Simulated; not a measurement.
Results of r²SCAN (PAW) for cubic perovskite RbZnF3.

Run with plane-wave cutoff 560 eV, 8×8×8 k mesh, Fermi–Dirac smearing 0.01 eV, scalar-relativistic PAW data made under PBE.

Pressure at four volumes; x = ln(V/13.855 Å³). One pressure is withheld.

```json
[
 {"V (Å³/atom)": "13.023", "x": "-0.0619", "P (GPa)": "5.95"},
 {"V (Å³/atom)": "13.855", "x": "0.0000", "P (GPa)": "0.00"},
 {"V (Å³/atom)": "14.409", "x": "0.0392", "P (GPa)": "-2.98"},
 {"V (Å³/atom)": "14.686", "x": "0.0582", "P (GPa)": "?"}
]
```

### Question
Pass a parabola P(x) through the three rows shown, estimate the bulk modulus and its pressure derivative near zero pressure, and predict the withheld pressure.

### Answer
Slopes between the rows: (0.00 − (5.95))/(0.0000 − (-0.0619)) = -96.12 and (-2.98 − (0.00))/(0.0392 − (0.0000)) = -76.02 GPa. Their difference over the span 0.1011 is c = 20.10/0.1011 = 198.8 GPa, so P(x) = 5.95 + (-96.12)(x − (-0.0619)) + 198.8 (x − (-0.0619))(x − (0.0000)). At the middle row B = −dP/dx = −[-96.12 + 198.8 × 0.0619] = 83.8 GPa, and B′ = dB/dP = 2c/B = 4.7. At x = 0.0582 the parabola gives -4.20 GPa; the run gives -4.23 GPa. The Birch–Murnaghan fit to the energies at all volumes has B0 = 83.3 GPa and B′ = 4.7.

Note: the relaxation could not lower the start's symmetry, so the cell can be a saddle point above a distorted one.
